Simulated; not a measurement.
## Effect of pressure −1 GPa on ZnGeP2

Take ZnGeP₂ in the chalcopyrite structure (space group I-42d, No. 122; a = 5.447 Å, c = 10.730 Å) as the base.

Now apply this change: hydrostatic tension (pressure −1 GPa).

All numbers come from Kohn–Sham DFT with the r2SCAN functional, run with PAW and 500 eV plane waves, no SOC. Settings: 9×9×9 k-points, 0.05 eV Fermi–Dirac smearing.

Volume per atom: 20.14 Å³ (base 19.90 Å³)
Density: 4.12 g/cm³ (base 4.17 g/cm³)
Lattice parameter a: 5.469 Å (base 5.447 Å)
c/a ratio: 1.970 (base 1.970)
Enthalpy H = E + PV relative to the base's energy: -0.12 eV/atom
Band gap: 1.44 eV (base 1.43 eV)
Gap character: indirect, Γ → M–S (33 % along) (base indirect, Γ → M–S (33 % along))
Width of the top valence band: 1.46 eV (base 1.49 eV)
Valence-band top at Γ (three highest levels, from the VBM): 0.00, -0.08, -0.08 eV (base 0.00, -0.08, -0.08 eV)

Load acts through the strain it causes; cell and atoms are relaxed under it. Whether these cells are dynamically stable was not tested.
